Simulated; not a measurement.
Starting geometry of a relaxation of a model of amorphous Si$_{24}$O$_{49}$Ba, as a machine-learned potential (CHGNet) left it. It is a model cell: composition and starting density were chosen by hand, and all elements were melted together.

```xyz
74
Lattice="10.4118 0.0000 0.0000 0.0000 10.4118 0.0000 0.0000 0.0000 10.4118" Properties=species:S:1:pos:R:3 pbc="T T T"
Si     7.0739     5.3735     3.2439
Si     0.7814     5.9705     7.5013
Si     9.7608     4.4630     2.6520
Si     5.2855     9.7506     0.5584
Si     0.5971     1.5769    10.0217
Si     2.9443     8.4258     1.6714
Si     9.7791     0.7104     2.3774
Si     3.8273     0.7071     2.5127
Si     8.4626     1.4423     5.1028
Si     1.4109     4.2930     5.0168
Si     0.2240     8.3123     2.2141
Si     3.6652     1.6532    10.1016
Si     9.8358     0.1158     7.6119
Si     6.3179     3.6471     5.3364
Si     8.7513     7.9107     6.7686
Si     7.2681     9.1131     4.6147
Si     3.2809     7.6960     6.7700
Si     6.1634     6.8056     5.8800
Si    10.3528     4.6493    10.2052
Si     7.6447     4.1321     0.7480
Si     2.2588     7.0454     4.0050
Si     3.6186     2.0279     5.4482
Si     7.8965     9.1133     1.5916
Si     2.4826     0.0587     7.7298
O      3.3204     9.0691     7.7070
O      6.0334     8.5025     5.4593
O      0.3683     3.9320     3.8136
O      6.4292     6.4880     4.2292
O      6.3291     3.9776     3.7369
O      0.5756     5.6174     9.0726
O      4.7007     6.8836     6.7666
O      0.3794     1.3053     1.1999
O      3.7671     3.0024     9.3322
O      0.2742     5.0280     1.3790
O      8.7096     3.4376     1.8609
O      7.3098     0.3236     4.8386
O      9.4003     1.5504     3.7389
O      0.5833     3.1739     9.8244
O      1.4229     8.2429     1.0686
O      7.7083     2.8102     5.5728
O      8.7278     4.7693    10.0463
O      5.2821     0.1528     1.9961
O      9.9105     0.8703     9.0670
O      7.2105     8.7962     3.0228
O      8.4358     0.2509     1.5717
O      3.2692     7.2210     2.7279
O      3.8523     1.2866     4.0161
O      2.3657     5.5134     4.5146
O      3.3202     1.7245     1.3084
O      5.0172     2.7664     5.8155
O      8.6817     8.4961     5.2360
O      6.5591     3.3169    10.3756
O      4.1417     8.5491     0.5718
O      2.8628     9.8126     2.5425
O      2.2598     6.6532     7.4908
O      6.7561     9.0493     0.3974
O      9.1919     8.0784     1.4520
O      2.3543     3.0122     5.2786
O      0.7325     7.3422     3.4486
O      9.3996     1.0780     6.3907
O      2.7210     8.0162     5.2558
O      0.9779    10.1139     7.2932
O      0.7354     4.6931     6.4616
O      2.1613     0.8753     9.3567
O      6.9053     5.4003     1.6067
O      6.2305     5.0063     6.2372
O      3.2470     1.0702     6.7329
O      4.7533     0.4291     9.8439
O      7.4063     7.0262     7.0319
O      8.7201     5.4444     3.4655
O      8.8933     9.2158     7.7708
O     10.0810     7.0178     6.9766
O      0.1133     9.7799     2.9280
Ba     5.3186     4.8064     8.8141
```

These are PBE, scalar-relativistic without spin-orbit coupling (plane waves to 420 eV, PAW) values and carry that method's errors. Sampling: the zone centre alone; Fermi-Dirac width 0.02 eV; no spin polarisation. The cell is held.

Bonds are counted up to Si-Si 2.60 Å, Si-O 2.04 Å, Si-Ba 3.59 Å, O-O 1.58 Å, O-Ba 3.37 Å, Ba-Ba 4.73 Å. Two cations that share two anions don't count as bonded, nor two that share one unless they lie closer than Si-Si 2.38 Å, Si-Ba 3.49 Å, Ba-Ba 4.60 Å.

Task: What does the relaxation do?

Result: The energy falls by 2 meV/atom in 10 steps, and the largest force component goes from 0.43 to 0.018 eV/Å. The run converged. Stress components of up to 3.5 GPa stay. Mean coordination at one set of cut-offs (metal atoms count anions alone where O, N, F or Cl are present): Si 4.08 to 4.08, O 2.06 to 2.06, Ba 4.00 to 4.00. The Si figure also counts one close Si-Ba contact (Si20 and Ba74, which share an oxygen) as a neighbour, so the mean number of oxygens around Si is slightly lower.

Task: Which 12 atoms move most, and how (Å, apart from the cell's own change and a common shift)?

Result: 
```json
[
 {"atom": "O52", "dx": "-0.09", "dy": "-0.16", "dz": "0.16"},
 {"atom": "O41", "dx": "-0.09", "dy": "-0.21", "dz": "-0.01"},
 {"atom": "O33", "dx": "0.08", "dy": "-0.02", "dz": "-0.16"},
 {"atom": "Si20", "dx": "-0.04", "dy": "-0.14", "dz": "0.08"},
 {"atom": "O49", "dx": "0.09", "dy": "0.10", "dz": "-0.06"},
 {"atom": "O54", "dx": "-0.02", "dy": "0.13", "dz": "-0.08"},
 {"atom": "O30", "dx": "-0.14", "dy": "-0.04", "dz": "-0.02"},
 {"atom": "Ba74", "dx": "0.14", "dy": "-0.04", "dz": "0.02"},
 {"atom": "O46", "dx": "0.01", "dy": "0.12", "dz": "0.07"},
 {"atom": "Si12", "dx": "0.12", "dy": "0.04", "dz": "-0.05"},
 {"atom": "O61", "dx": "-0.11", "dy": "-0.01", "dz": "0.06"},
 {"atom": "O47", "dx": "0.01", "dy": "0.10", "dz": "-0.05"}
]
```
